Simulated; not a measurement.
Unnamed-code run on AlAg2 (Cmcm, 6 atoms in the cell): self-consistent single point.

Computed with LDA (PW92), PAW files made with PBE (plane waves; the unnamed code).

```yaml
crystal:
  lattice:
    - [4.38055, -2.48456, 0.00000]
    - [4.38055, 2.48456, 0.00000]
    - [0.00000, 0.00000, 4.61145]
  atoms:
    - { symbol: Al, position: [0.82247, 0.17753, 0.75000] }
    - { symbol: Al, position: [0.17753, 0.82247, 0.25000] }
    - { symbol: Ag, position: [0.47566, 0.84634, 0.75000] }
    - { symbol: Ag, position: [0.52434, 0.15366, 0.25000] }
    - { symbol: Ag, position: [0.84634, 0.47566, 0.25000] }
    - { symbol: Ag, position: [0.15366, 0.52434, 0.75000] }
```

Reference input (self-consistent single point, DFT, PBEsol, plane waves, PAW files made with PBE): basis.ecutwfc = 420 eV; kpoints.mp_grid.grid = 6 6 5; hamiltonian.xc = pbesol; hamiltonian.pseudopotentials = {kind: paw} (the program's default PAW files); scf.occupations.method = fermi_dirac; scf.occupations.width = 0.1 eV. This run's input differs from it in these lines:

Unnamed-code input:
```diff
@@ -18,3 +18,3 @@
 hamiltonian:
-  xc: pbesol
+  xc: lda
   pseudopotentials: { paw: { folder: ./paw }, kind: paw }
```

The program printed (abridged):

```
SCF iter   1: F=—  HF=-30862.444695 eV  |F-HF|=—  |Δ(HF+E_count)|=         —  Δρ=1.03e-1  dr2=1.33e1  ethr=3.10e-3  ⟨swp⟩=6.2  Hψ=6530  notcnv=0  defer=18
all-band conjugate gradients solve this SCF's bands
preconditioner: auto → Kerker (q_TF=auto, 2.638 Å⁻¹)
SCF iter   2: F=—  HF=-30859.482821 eV  |F-HF|=—  |Δ(HF+E_count)|=    2.96e0  Δρ=2.75e-2  dr2=8.19e-1  ethr=3.10e-3  ⟨swp⟩=2.6  Hψ=4040  notcnv=0  defer=59
   [... lines left out ...]
SCF iter   5: F=—  HF=-30859.202011 eV  |F-HF|=—  |Δ(HF+E_count)|=   1.60e-3  Δρ=4.73e-4  dr2=2.44e-4  ethr=8.40e-6  ⟨swp⟩=2.3  Hψ=3835  notcnv=0  defer=63
SCF iter   6: F=—  HF=-30859.201973 eV  |F-HF|=—  |Δ(HF+E_count)|=   3.86e-5  Δρ=9.61e-5  dr2=9.82e-6  ethr=2.97e-7  ⟨swp⟩=2.2  Hψ=2807  notcnv=0  defer=63
SCF iter   7: F=—  HF=-30859.201962 eV  |F-HF|=—  |Δ(HF+E_count)|=   1.08e-5  Δρ=1.76e-5  dr2=3.11e-7  ethr=1.20e-8  ⟨swp⟩=2.0  Hψ=2804  notcnv=0  defer=63
SCF iter   8: F=-30859.201962 eV  HF=-30859.201962 eV  |F-HF|=9.28e-9  |Δ(HF+E_count)|=   3.72e-8  Δρ=3.45e-6  dr2=1.76e-8  ethr=1.22e-10  ⟨swp⟩=9.9  Hψ=7191  notcnv=0
SCF 1 converged in 8 iterations: F = -30859.201962 eV  dr2 = 1.76e-8
Free energy (F): -30859.201962 eV
Internal energy: -30859.166894 eV  (E = F + TS)
E sigma→0 (E₀):  -30859.184428 eV
Entropy (-TS):   -0.035068 eV (-5.845 meV/atom)
Fermi energy:    14.424061 eV
--- Forces (eV/Å), atoms counted from 1 ---
  atom   1  Al     0.00000000     0.19226753     0.00000000
  atom   2  Al     0.00000000    -0.19226753     0.00000000
  atom   3  Ag     0.01254592    -0.01019912     0.00000000
  atom   4  Ag    -0.01254592     0.01019912     0.00000000
  atom   5  Ag     0.01254592     0.01019912     0.00000000
  atom   6  Ag    -0.01254592    -0.01019912     0.00000000
--- Stress (GPa, compression-positive) ---
       -8.289870       0.000000       0.000000
        0.000000      -7.376431       0.000000
        0.000000       0.000000      -8.199702
  P = ⅓ Tr σ = -7.9553 GPa (-79.553 kbar)
  The stress holds the Pulay correction. Without it, at fixed plane waves, as pw.x and ABINIT print it: P = -7.9965 GPa
```

The run converged in 8 iterations. Against the reference run the pressure goes from -4.29 to -7.96 GPa and the largest force goes from 0.162 to 0.192 eV/Å.

The starting cell comes from a database of computed structures (which also holds hypothetical and non-ambient phases and stackings), without a prior relaxation at this level. Its lattice was rescaled by a random factor within 2.5 % of one. With a pressure of about -8 GPa the cell is away from its equilibrium volume at this level. The unnamed code's pressure includes its estimate of the finite-basis (Pulay) stress.
